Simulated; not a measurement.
V_Ga+V_O in metastable alpha Ga2O3 (start: the Ga site; O 2.10 Å away; 120-site cell, 2×2×2 Γ-centred sampling), charge +1. Calculation: PBE, PAW (plane waves to 420 eV).

| Property | Result |
|---|---|
| total energy of the defect cell | -218129.8026 eV |
| total energy of the perfect cell | -222477.7635 eV |
| μ(Ga) in alpha gallium, atoms added −1 | -3783.0212 eV |
| μ(O) in O2 molecule in a box, atoms added −1 | -564.9684 eV |
| Δμ(Ga), O-rich | -4.480 eV |
| Δμ(O), O-rich | 0.000 eV |
| valence-band maximum on the cell's zero | 8.595 eV |
| image correction with alignment | -0.222 eV |
| Fermi level above the maximum | 1.60 eV |

Task: Work out the formation energy.

Result: E_f = E(defect) − E(perfect) − Σ n μ + q (E_VBM + E_F) + E_corr = 4347.961 − (4352.469) + (10.195) + (-0.222) = 5.46 eV.
